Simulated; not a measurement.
```xyz
12
Lattice="4.1902 0.0000 0.0000 0.0000 4.1902 0.0000 0.0000 0.0000 19.0375" Properties=species:S:1:pos:R:3 pbc="T T T"
Cd     0.0000     0.0000     0.0477
S      2.0951     0.0000     1.5338
Cd     2.0951     2.0951     3.0175
S      0.0000     2.0951     4.5011
Cd     0.0000     0.0000     5.9872
Se     2.0951     0.0000     7.6231
Cd     2.0951     2.0951     9.2591
Se     0.0000     2.0951    10.8976
Cd     0.0000     0.0000    12.5362
Se     2.0951     0.0000    14.1748
Cd     2.0951     2.0951    15.8134
Se     0.0000     2.0951    17.4493
```

Method: PBE (plane waves to 420 eV, PAW). Scalar-relativistic, without spin–orbit coupling; PBE gaps are too small against experiment. Its k-point mesh 6×6×2, Fermi–Dirac width 0.01 eV.

This cell holds two materials in layers. Name them, and give its gap.

A (001) superlattice of 2 double layers of CdS and 4 of CdSe (both in the zinc blende type), in-plane lattice that of CdS; the cell holds Cd6S2Se4 (CdS and CdSe held in this type, which need not be the stable form).
- strain of bulk CdSe held on this lattice, in plane and along the normal = -4.36 %, then +5.79 %
- PBE gap of the superlattice over the mesh and listed points off it = 0.55 eV
